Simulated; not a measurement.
Defect: interstitial O in TiSi2 (Cmcm), neutral cell. The step: a concerted move, in which O travels most; the atom moves 1.33 Å along (0.04, 0.10, 0.00) of the unit cell; the moving atom starts with neighbours Si at 1.66; 2 Ti at 2.07, Ti at 2.11 Å and ends with Si at 1.71, Si at 1.83; 2 Ti at 2.09 Å. A PBE band (plane-wave PAW, a 2×1×2 k-point mesh shifted by half a step along a and c, 72 host sites, 52 SCF runs with any check of the saddle's order, static, no finite-size correction) gives a forward barrier of 0.59 eV. The saddle point's order was not checked, and it lies on a symmetry element of the cell, where a band can be held. Sites that were not tried may lie lower. The start lies 0.19 eV above the lowest site run (PBE).

Single points at the band's start and saddle point can refine it. Rough cost of one point, in units of the band's mean SCF on the same machine:

| Level | Cost of one point |
|---|---|
| PBE, a 3×2×4 k-point mesh shifted by half a step | about 6 |
| r2SCAN at 500 eV, a 2×1×2 k-point mesh shifted by half a step along a and c | about 3 |

### Question
Which of these move the barrier by more than 0.1 eV, and how far does each move it?

### Answer
Not one does. PBE, a 3×2×4 k-point mesh shifted by half a step: -0.02 eV; r2SCAN at 500 eV, a 2×1×2 k-point mesh shifted by half a step along a and c: +0.05 eV. Each functional is compared with PBE at the same k-points.

The program is a quantum-chemistry and plane-wave code.
